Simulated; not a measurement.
Functionals compared on the (111) surface of NbAs in its 1x1 cell (cut with top plane As + Nb, bottom plane As + Nb), outermost plane spacing 0.20 Å in the ideal cut, in the program (plane waves, PAW). The structure was relaxed with PBE; the other rows are single points on it. Cutoff 420 eV (500 eV for r2SCAN).

Slab: 36 atoms, As18Nb18, 10.4 Å thick at the start (thin: gaps and levels are the slab's own); k 8x3x1, smearing 0.1 eV, dipole-corrected; all atoms relaxed; no symmetry held; no spin, no spin-orbit, no U. These notes are the PBE run's.

```json
[
 {"functional": "PBE", "work function of the top face (eV)": "3.91", "rough cost of the single point": "–"},
 {"functional": "LDA", "work function of the top face (eV)": "4.22", "rough cost of the single point": "around 13 core-minutes (rough)"},
 {"functional": "PBEsol", "work function of the top face (eV)": "4.00", "rough cost of the single point": "around 12 core-minutes (rough)"},
 {"functional": "RPBE", "work function of the top face (eV)": "3.77", "rough cost of the single point": "around 11 core-minutes (rough)"},
 {"functional": "r2SCAN", "work function of the top face (eV)": "(withheld)", "rough cost of the single point": "around 19 core-minutes (rough)"}
]
```

What belongs in the gaps?


- r2SCAN, work function of the top face (eV): 3.89

The program is an electronic-structure code.
